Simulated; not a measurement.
Input and output of a relaxation of cell and atoms for TcNi (P-6m2, 2 atoms in the cell).

Computed with LDA (PW92), PAW files (plane waves).

```
TcNi
1.0
    2.64487     0.00000     0.00000
   -1.32244     2.29053     0.00000
    0.00000     0.00000     4.18622
Ni Tc
1 1
Direct
  0.00000   0.00000   0.50000
  0.66667   0.33333   0.00000
```

Reference input (self-consistent single point, DFT, LDA (PW92), plane waves, PAW files): kpoints.mp_grid.grid = 19 19 11; hamiltonian.xc = lda; hamiltonian.pseudopotentials = {kind: paw} (an earlier, softer set of the program's PAW files); scf.occupations.method = fermi_dirac; scf.occupations.width = 0.1 eV. This run's input differs from it in these lines:

```diff
@@ -21,2 +21,4 @@
     width: 0.1 eV
+relax:
+  cell: {}
 output:
```

Output (repeated stretches shortened):

```
   [... SCF lines of the steps left out ...]
relax step   1: F+E_penalty+E_count = -11054.51754142 eV  Δ(F+E_penalty+E_count) = +0.000e0 eV  max|allowed force component| = 2.082e-17 eV/Å  Δτ_max = 0.0000 Å  P = -13.788 GPa  Ω = 25.361 Å³  (8 SCF iters, dr2 threshold 1.00e-7 eV, accepted)
relax step   2: F+E_penalty+E_count = -11054.57070708 eV  Δ(F+E_penalty+E_count) = -5.317e-2 eV  max|allowed force component| = 4.048e-17 eV/Å  Δτ_max = 0.0000 Å  P = +4.529 GPa  Ω = 23.733 Å³  energy of the carried Pulay correction = +6.110e-4 eV  [...]
   [... lines left out ...]
relax step   5: F+E_penalty+E_count = -11054.57602579 eV  Δ(F+E_penalty+E_count) = -4.049e-6 eV  max|allowed force component| = 1.156e-18 eV/Å  Δτ_max = 0.0000 Å  P = +0.001 GPa  Ω = 24.079 Å³  energy of the carried Pulay correction = +4.796e-4 eV  [...]
relax step   6: F+E_penalty+E_count = -11054.57567874 eV  Δ(F+E_penalty+E_count) = +3.470e-4 eV  max|allowed force component| = 1.503e-17 eV/Å  Δτ_max = 0.0000 Å  P = -0.026 GPa  Ω = 24.079 Å³  stress off target by 3.11e-2 GPa  SCF on the basis [...]
basis re-selected at this cell: Δ(F+E_penalty+E_count) = +3.470e-4 eV, ΔP = -0.027 GPa vs the last step
the relaxation is at rest under the 12 symmetry operations that the run kept from its start: a minimum is not shown …
Free energy (F): -11054.575679 eV
Internal energy: -11054.505799 eV  (E = F + TS)
E sigma→0 (E₀):  -11054.540739 eV
Entropy (-TS):   -0.069880 eV (-34.940 meV/atom)
Fermi energy:    21.484547 eV
--- Forces (eV/Å), atoms counted from 1 ---
  atom   1  Ni     0.00000000    -0.00000000     0.00000000
   [... lines left out ...]
to start a new deck from the relaxed geometry:
  cell:  # Å, volume = 24.0792 Å³
    - [2.5974857183798594, 9.246766264135834e-34, 0.0]
    - [-1.2987428591899297, 2.249488618084231, 0.0]
    - [0.0, 0.0, 4.121028245614386]
  atoms:
    - { symbol: Ni, position: [-2.7755575615628914e-17, 1.850372590034581e-17, 0.5] }
    - { symbol: Tc, position: [0.6666666666666665, 0.3333333333333333, 0.0] }
```

The run converged.  The full log also holds: “iter 5 did not close the SCF: its close was put off for the readings that it lacked (scf_convergence_deferred on its scf_iter line)”. The full log also holds: “iter 4 did not close the SCF: its close was put off for the readings that it lacked (scf_convergence_deferred on its scf_iter line)”.

Summary of the result:
```
Item                                                                                                Result
-----------------------------------------------  ---------------------------------------------------------
Free energy E − TS (on the zero of these files)                                             -11054.5757 eV
Fermi level (on the code's own zero)                                                              21.48 eV
Pressure                                                                                         -0.03 GPa
Final cell                                       a = b = 2.597 Å, c = 4.121 Å, α = β = 90.00°, γ = 120.00°
Final volume per atom                                                                             12.04 Å³
Relaxation steps                                                                                         6
```

The starting cell comes from a database of computed structures (which also holds hypothetical and non-ambient phases and stackings), without a prior relaxation at this level. Its lattice was rescaled by a random factor within 2.5 % of one. Spin polarisation is off. The relaxation keeps the symmetry of its start, so its end need not be a minimum. The program's pressure includes its estimate of the finite-basis (Pulay) stress.

Cost on one core of a shared machine: roughly 2 min.

Keys are those of the program.
